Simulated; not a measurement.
Start of a relaxation of wurtzite ZnO (0 0 1) on wurtzite GaN (0 0 1) (film strained to the substrate, faces as cut), prepared with a machine-learned potential:

```xyz
24
Lattice="3.2185 0.0000 -0.0137 1.6092 2.7873 -0.0269 0.5213 0.9049 32.0606" Properties=species:S:1:pos:R:3 pbc="T T T"
Ga     2.8474     1.5792     0.4809
Ga     1.3921     0.7923     3.1176
N      2.9855     1.7058     2.3643
N      1.4854     0.8440     5.0275
Ga     3.1052     1.7808     5.7121
Ga     1.5386     0.8756     8.3312
N      3.1437     1.7997     7.6283
N      1.5258     0.8980    10.2468
Ga     3.1346     1.8336    10.9297
Ga     1.4750     0.9578    13.5858
N      3.0838     1.8799    12.8336
N      1.4264     1.0090    15.4755
Zn     3.0335     1.9446    16.1417
Zn     4.5428     2.9814    18.8185
O      2.9339     2.0457    18.2156
O      4.4814     3.0365    20.8755
Zn     2.8733     2.1131    21.5155
Zn     4.4613     3.0556    24.1911
O      2.8506     2.1221    23.5797
O      4.4841     3.0541    26.2601
Zn     2.8777     2.1289    26.8940
Zn     4.6081     3.1062    29.5380
O      2.9926     2.1711    28.9807
O      4.9592     3.3918    31.7600
```

All values below come from PBE (plane waves to 420 eV, PAW). No spin–orbit coupling; the runs are not spin-polarised. Its k-point mesh 8×8×1, Fermi–Dirac width 0.05 eV.

Held fixed: cell quantities a, b, gamma; free forces relaxed under 0.04 eV/Å.

Task: What does it relax into, and how much energy is released?

Result: The energy falls by 0.180 eV, and the end has space group P1.

```xyz
24
Lattice="3.2183 -0.0002 -0.0319 1.6090 2.7868 -0.0636 0.3406 0.5874 32.0667" Properties=species:S:1:pos:R:3 pbc="T T T"
Ga     2.7590     1.5243     0.3735
Ga     1.1777     0.6426     3.0476
N      2.7796     1.5592     2.3169
N      1.1976     0.6772     4.9826
Ga     2.8137     1.6183     5.6465
Ga     1.2317     0.7363     8.3089
N      2.8338     1.6530     7.5816
N      1.2517     0.7710    10.2442
Ga     2.8678     1.7120    10.9079
Ga     1.2858     0.8301    13.5792
N      2.8877     1.7467    12.8437
N      1.3048     0.8646    15.5091
Zn     2.9206     1.8052    16.1477
Zn     4.5574     2.7837    18.8056
O      2.9417     1.8437    18.2099
O      4.5778     2.8220    20.8553
Zn     2.9753     1.9040    21.5141
Zn     4.6126     2.8830    24.1579
O      2.9974     1.9432    23.5658
O      4.6367     2.9229    26.2162
Zn     3.0335     2.0046    26.8645
Zn     4.6736     2.9841    29.5085
O      3.0587     2.0448    28.9444
O      4.7012     3.0284    31.7138
```
